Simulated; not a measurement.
Base system: PbTe in the rock salt structure (space group Fm-3m, No. 225; a = 6.5343 Å). Axes: x, y, z lie along the cube axes.

The values are results of r2SCAN, PAW, 500 eV (spin-orbit coupling left out), not measurements.

Base values:

- Band gap = 1.09 eV
- Shortest interatomic distance = 3.267 Å

Perturbation: the cell is compressed by 0.50 % along z with no lateral relaxation; the atoms relax in the strained cell.

Predict the new band gap.

The band gap falls by 0.01 eV to 1.08 eV. Symmetry holds the atoms in place, so the shortest interatomic distance, now along z, simply follows the strain to 3.251 Å.

With Pb and Te present, leaving out spin-orbit coupling can change the band edges. No phonon test of stability was made.
